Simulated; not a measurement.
The starting structures come from a database of crystals and need not be the phases stable at ambient conditions.

## Evanescent states of HgBr (I4/mmm, not sure to be the ambient phase, 4 atoms a cell, 30.5 Å³ an atom) along the normal of (100)

Computed with r2SCAN (plane waves, PAW).

The gap is the functional's own, uncorrected, and κ follows it; spin-orbit coupling is left out. Mid-gap values are interpolated between the computed energies.

Energies count from the valence-band top; κ is the least over a 8×4 mesh across the current.

```
E (eV)  κ (1/Å)  where
------  -------  -----
0.06      0.083      Γ
0.17      0.139      Γ
0.28      0.174      Γ
0.39      0.199      Γ
0.49      0.219      Γ
0.60      0.236      Γ
0.71      0.249      Γ
0.82      0.259      Γ
0.94      0.268      Γ
1.04      0.275      Γ
1.16      0.280      Γ
1.26      0.284      Γ
1.38      0.287      Γ
1.49      0.289      Γ
1.59      0.289      Γ
1.71      0.289      Γ
1.81      0.287  off Γ
1.93      0.250  off Γ
2.04      0.205  off Γ
```

Task: How thick must the barrier be to attenuate the transmission by 10^6 when the electrodes' Fermi level lies at 1.38 eV, and what attenuation does that film give at 1.59 eV?

Result: d = 6 ln 10 / (2 × 0.287) = 24.1 Å. At 1.59 eV it gives 6 × 0.289/0.287 = 6.0 decades.
